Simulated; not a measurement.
Results of PBE (PAW) for NiAs-type NiAs.

Run with plane-wave cutoff 520 eV, 18×18×12 k mesh (along the axes of the cell as run), Fermi–Dirac smearing 0.05 eV, no spin polarisation, scalar-relativistic PAW data made under PBE.

Cell (relaxed at this level):

```cif
data_As2Ni2
_chemical_formula_sum 'Ni2 As2'
_space_group_name_H-M_alt 'P63/mmc'
_space_group_IT_number 194
_space_group_name_Hall '-P 6c 2c'
_cell_length_a 3.64883
_cell_length_b 3.64883
_cell_length_c 5.03780
_cell_angle_alpha 90.000
_cell_angle_beta 90.000
_cell_angle_gamma 120.000
loop_
_atom_site_label
_atom_site_type_symbol
_atom_site_symmetry_multiplicity
_atom_site_Wyckoff_symbol
_atom_site_fract_x
_atom_site_fract_y
_atom_site_fract_z
_atom_site_occupancy
Ni1 Ni 2 a 0.00000 0.00000 0.00000 1
As1 As 2 c 0.33333 0.66667 0.25000 1
```

Problem. Give the computed bulk modulus and pressure derivative B′ of the bulk modulus.

Solution. 
- bulk modulus = 133 GPa
- pressure derivative B′ of the bulk modulus = 4.8

The run finds no gap.

Note: the bulk modulus comes from volumes at which shape and atoms were relaxed.

Computing time: roughly 11 core-minutes.
